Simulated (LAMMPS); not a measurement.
MD of SiC (zinc blende) at zero pressure over temperature, 1000 atoms; each row names its start.

Method: classical MD, pair style tersoff, file SiC_1994.tersoff (LAMMPS).

```tsv
T (K), start	state	volume	enthalpy	first peak of g(r), C-Si	coordination number of C by Si
100, crystal	crystal; no diffusion seen in 30 ps	9.8861 ± 0.0003 Å³/atom	-6.4093 ± 0.0001 eV/atom	1.86 Å, height 33.5	4.00 (counted to 2.50 Å)
200, crystal	crystal; no diffusion seen in 30 ps	9.9681 ± 0.0004 Å³/atom	-6.3843 ± 0.0001 eV/atom	1.86 Å, height 26.2	4.00 (counted to 2.54 Å)
300, crystal	crystal; no diffusion seen in 30 ps	10.0377 ± 0.0004 Å³/atom	-6.3588 ± 0.0001 eV/atom	1.86 Å, height 21.9	4.00 (counted to 2.54 Å)
1300, crystal	crystal; no diffusion seen in 30 ps	10.5192 ± 0.0005 Å³/atom	-6.0920 ± 0.0004 eV/atom	1.89 Å, height 10.9	4.00 (counted to 2.70 Å)
1740, crystal	crystal; no diffusion seen in 30 ps	10.691 ± 0.001 Å³/atom	-5.9687 ± 0.0006 eV/atom	1.90 Å, height 9.3	4.00 (counted to 2.70 Å)
2180, crystal	crystal; no diffusion seen in 30 ps	10.8479 ± 0.0010 Å³/atom	-5.8446 ± 0.0004 eV/atom	1.90 Å, height 8.4	4.00 (counted to 2.70 Å)
2610, crystal	crystal; no diffusion seen in 30 ps	10.9881 ± 0.0008 Å³/atom	-5.7226 ± 0.0010 eV/atom	1.91 Å, height 7.5	4.00 (counted to 2.70 Å)
3040, crystal	crystal; no diffusion seen in 30 ps	11.113 ± 0.002 Å³/atom	-5.602 ± 0.001 eV/atom	1.91 Å, height 6.9	4.00 (counted to 2.70 Å)
3480, crystal	crystal; no diffusion seen in 30 ps	11.2218 ± 0.0006 Å³/atom	-5.4796 ± 0.0010 eV/atom	1.92 Å, height 6.4	4.00 (counted to 2.78 Å)
3620, melt	liquid	11.880 ± 0.009 Å³/atom	-4.620 ± 0.005 eV/atom	1.95 Å, height 3.4	2.53 (counted to 2.42 Å)
```

Caution (rows 100, crystal; 200, crystal; 300, crystal): nuclei are classical, which matters for such light atoms.

Caution (rows 1300, crystal; 1740, crystal; 2180, crystal; 2610, crystal; 3040, crystal; 3480, crystal; 3620, melt): a run this short can hold a crystal over, or a liquid under, the potential's own melting point, which these runs don't give.

Caution (row 3620, melt): at ambient pressure real SiC sublimes or decomposes before or as it melts, so this liquid is the model's.

From the crystal rows between 100 and 300 K, estimate the mean linear expansion coefficient and the heat capacity. The slope of ln V over three gives 25 × 10^-6 /K, and dH/dT = 2.9 kB/atom. This expansion is the potential's own: real SiC expands several times less at these temperatures. Nuclei are classical here, so the heat capacity stays near 3 kB/atom, where a real crystal's falls off below its Debye temperature.

States go by the mean squared displacement: a species diffuses where it passes 1.5 Å², still rises and gives D over 1e-6 cm²/s; a crystal has left its structure where atoms lie 0.35 Å off their sites on average or a cubic box changes its shape by 3 %, or the axial ratios of another lie 8 % off the starting cell's, which the potential's own relaxation can also do.

Uncertainties are statistical and leave out the potential's own error.
